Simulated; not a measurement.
The parent structure is MoTe$_{2}$ in the 2H-MoS2 type structure (space group P6_3/mmc, No. 194; a = 3.434 Å, c = 13.330 Å; layered, stacked along the Cartesian z axis). Axes: x lies along a and z along c of the hexagonal cell.

One thing is altered: strain tensor (xx, yy, zz, yz, xz, xy) = (+1.96, −0.38, +0.05, −0.73, +1.17, −0.75) %; the atoms relax in the strained cell.

Levels (PAW): PBEsol-D3(BJ) (420 eV, spin-orbit coupling left out); r2SCAN (500 eV, scalar-relativistic without spin-orbit coupling); HSE06 (420 eV, no spin-orbit coupling).

At the geometry relaxed with PBEsol-D3(BJ), these levels gave the following band gaps, in shuffled order: (a) 0.31 eV, (b) 0.51 eV, (c) 0.78 eV.

### Question
Match each gap to its level.

### Answer
(a) PBEsol-D3(BJ); (b) r2SCAN; (c) HSE06.

Single points use the geometry relaxed with PBEsol-D3(BJ). HSE06 gaps are upper bounds (no full band path). Spin-orbit coupling, missing from the scalar runs, can matter with Te. No phonon test of stability was made. The program warned that a D3 coordination switch lies within reach, so dispersion energies are less smooth here.
